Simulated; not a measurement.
## CdSe: tensor shear ε_xz = +1.67 %

The reference is CdSe in the wurtzite structure (space group P6_3mc, No. 186; a = 4.248 Å, c = 6.941 Å). Axes: x lies along a and z along c of the hexagonal cell.

Now apply this change: a pure shear with ε_xz = ε_zx = 0.0167; the atoms relax in the strained cell.

The values are results of LDA (PAW, spin-orbit coupling left out), not measurements. k-mesh 9×9×5 (Γ-centred); smearing 0.05 eV (Fermi–Dirac).

- Volume per atom = 27.10 Å³ (base 27.11 Å³)
- Space group = Cc (No. 9) (base P6_3mc (No. 186))
- Shortest interatomic distance = 259.8 pm (base 260.0 pm)
- Energy relative to the base (free energy F) = +1.3 meV/atom
- Band gap = 0.43 eV (an upper bound: an edge found on the path is not a true extremum; the changed cell) (base 0.46 eV)
- Largest internal atomic displacement = 0.013 Å
- Stress (xx, yy, zz, yz, xz, xy; compression positive) = (-0.03, 0.00, 0.00, 0.00, -0.45, 0.00) GPa

Final structure:

```xyz
4
Lattice="4.2475 0.0000 0.0709 -2.1238 3.6785 -0.0355 0.1159 0.0000 6.9410" Properties=species:S:1:pos:R:3 pbc="T T T"
Cd    -0.0129     2.4511     0.0023
Cd     2.1689     1.2274     3.5082
Se     0.0565     2.4538     2.6075
Se     2.2382     1.2246     6.1135
```

Cost of the whole job for the changed cell (relaxation, final SCF and bands): very roughly 80 core-seconds.

No phonon test of stability was made.
